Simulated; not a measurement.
The parent structure is CaSe in the rock salt structure (space group Fm-3m, No. 225; a = 5.9579 Å). Axes: x, y, z lie along the cube axes.

Perturbation: biaxial strain −0.50 %, plane normal [001], relaxed out of plane (Cartesian); in-plane vectors clamped, the third vector and the atoms free.

The values are results of PBE (PAW, no SOC), not measurements.

Problem. Give the band edges at the high-symmetry points of the new zone, measured from its valence-band maximum.

Solution. 
```
point  valence edge (eV)  conduction edge (eV)
-----  -----------------  --------------------
Γ                   0.00                  3.27
X                  -0.92                  2.06
P                  -1.62                  4.36
N                  -1.16                  4.50
M                  -0.90                  2.07
S                  -1.09                  3.32
S₀                 -1.09                  3.32
R                  -1.65                  4.36
G                  -1.65                  4.36
```

The gap is 2.06 eV, indirect, Γ → X.

Stability against distortions was not tested. k-point labels follow each cell's own Brillouin zone.
